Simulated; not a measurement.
## Worked energetics: Si(100)-2x1:H with two OH

System: Si(100)-2x1:H with two OH, 5 layers in a 7.7 x 15.3 Å surface cell, sampled on 2x1x1. Computed with PBE-D3(BJ) (plane waves to 420 eV, PAW). The slab states were run without spin polarisation. Energies are electronic; tops by NEB or saddle search, between relaxed ends that need not be the lowest states, on an unconverged cell and mesh. The program's default check of the saddle order raised no doubt, which doesn't prove first order.

Step: BF3 exchanges a ligand with a surface O-H group and HF forms.

The adsorption energy of BF3 at the start, against the free BF3 and the surface before it arrives, is -0.85 eV.

Total energies of the cell in eV (only differences have meaning):

| state | energy (eV) |
|---|---|
| start | -29539.839 |
| top of the barrier | -29538.650 |
| end | -29539.362 |

Question: Work out the barrier, the reaction energy, the back barrier, whether reaction or desorption wins, the rate at 373 K and the temperature at which it reaches one per second, for an assumed prefactor of 1e13 per second.

Answer: Barrier = -29538.650 - (-29539.839) = 1.19 eV. Reaction energy = -29539.362 - (-29539.839) = +0.48 eV. Back barrier = -29538.650 - (-29539.362) = 0.71 eV.
Against the free BF3 and the slab the top lies at adsorption energy + barrier = -0.85 + 1.19 = +0.34 eV, above the separated reactants, so on energy alone an adsorbed molecule leaves more readily than it reacts.
With equal prefactors, reaction over desorption at 373 K = exp((0.85 - 1.19) / 0.0321) = about 10^-4.6; desorption usually has the larger prefactor, which lowers this ratio.
With an assumed prefactor of 1e13 per second, the rate at 373 K (kT = 0.0321 eV) is 1e13 x exp(-1.19 / 0.0321) = about 10^-3.1 per second, and it reaches one per second at T = 1.19 / (8.617e-5 x ln 1e13) = about 460 K. This rate is for a molecule that stays adsorbed; most leave first. A hydrogen atom moves in this step, so zero-point energy and tunnelling, left out here, usually make it faster, above all at low temperature.
